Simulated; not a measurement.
Take SnO2 in the rutile structure (space group P4_2/mnm, No. 136; a = 4.760 Å, c = 3.201 Å) as the base.

Computed with r2SCAN, no spin-orbit coupling.

Base values:

The lattice parameter a is 8.995 bohr. The valence-band top at Γ is 0.00, -0.77, -0.77 eV and the band gap is 1.77 eV.

The change: cell and atoms relaxed at a pressure of 30 GPa, with the rutile symmetry kept.

What happens to the lattice parameter a?

The lattice parameter a shrinks by 0.396 bohr (8.995 bohr → 8.599 bohr).

How does this affect the valence-band top at Γ?

The valence-band top at Γ (three highest levels, from the VBM) goes from 0.00, -0.77, -0.77 eV to 0.00, -0.84, -0.84 eV.

Predict the new band gap.

The band gap goes up by 1.35 eV, from 1.77 eV to 3.12 eV.

Load acts through the strain it causes; cell and atoms are relaxed under it. Whether these cells are dynamically stable was not tested. Competing high-pressure phases were not computed; real SnO2 leaves the rutile structure for the CaCl2 type well below 30 GPa, so the compressed cell is hypothetical.
